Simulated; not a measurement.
Base system: Ge in the diamond structure (space group Fd-3m, No. 227; a = 5.762 Å).

Level of theory: PBE (plane waves to 420 eV, PAW, no spin-orbit coupling), earlier PAW set.

Before the change:

| Quantity | Value |
|---|---|
| Shortest interatomic distance | 2.495 Å |
| Density | 5.04 g/cm³ |

Now apply this change: cell and atoms relaxed at a pressure of 45 GPa.

Question: What is the valley order after the change?

Answer: The valley order (the lowest conduction-band minima on the path, energy above the VBM) is a point along ⟨100⟩, 0.81 of the way from Γ to X, at 0.02 eV; then L along ⟨111⟩ at 1.19 eV. Before the change, PBE gives no gap at all, though real Ge is a semiconductor.

Question: What happens to the shortest interatomic distance?

Answer: The shortest interatomic distance falls by 0.269 Å (2.495 Å → 2.226 Å).

Question: What does the calculation give for the density after the change?

Answer: The density grows by 2.055 g/cm³ to 7.10 g/cm³.

Load acts through the strain it causes; cell and atoms are relaxed under it. No phonon test of stability was made. Measured, Ge leaves this structure (for the β-tin structure) near 10.6 GPa (room temperature; as listed in arXiv:1906.07825).

The program is a first-principles code.
